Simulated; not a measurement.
ZnO (P6_3mc), r2SCAN with spin-orbit coupling, rigid bands: Condition of this run: uniaxial stress along c of -8.8 GPa (compression positive) (the target of the relaxation). band gap 1.08 eV, N_c = 2.01e18 cm⁻³ and N_v = 1.00e20 cm⁻³ at 300 K, conductivity masses along z (a = (3.17, 0.00, 0.00) Å; b = (-1.59, 2.75, 0.00) Å; c = (0.00, 0.00, 5.49) Å) of 0.178 mₑ (electrons) and 2.71 mₑ (holes). Take k_BT = 0.02585 eV.

Q: What thermal injection velocity √(2k_BT/πm) limits a ballistic channel along the direction named?

A: 1.28e7 cm/s for electrons and 3.27e6 cm/s for holes, a ratio of √(m_h/m_e) = 3.90, for dilute carriers.

Q: Find the intrinsic carrier density and the intrinsic Fermi level.

A: n_i = √(N_c N_v) exp(−E_g/2k_BT) = 1.42e19 × exp(−20.89) = 1.2e10 cm⁻³. The level lies (k_BT/2) ln(N_v/N_c) = 51 meV from mid-gap (positive towards the conduction band). Each 0.1 eV added to the gap lowers n_i by a factor of 6.9.

Q: A film of it is 8 nm thick, with its normal along the direction named. Estimate the confinement energies in an infinite well.

A: ħ²π²/(2m t²) = 0.376 eV·nm²/(m/mₑ × t²) gives 33.0 meV for electrons and 2.17 meV for holes, so the gap would widen to about 1.12 eV. Finite barriers and nonparabolic bands lower this, and with several valleys or bands the heaviest mass along the normal sets the lowest level, not this average.

Rigid, parabolic bands with the computed gap; masses take one relaxation time for all states. Geometry: cell and atoms relaxed with PBEsol.
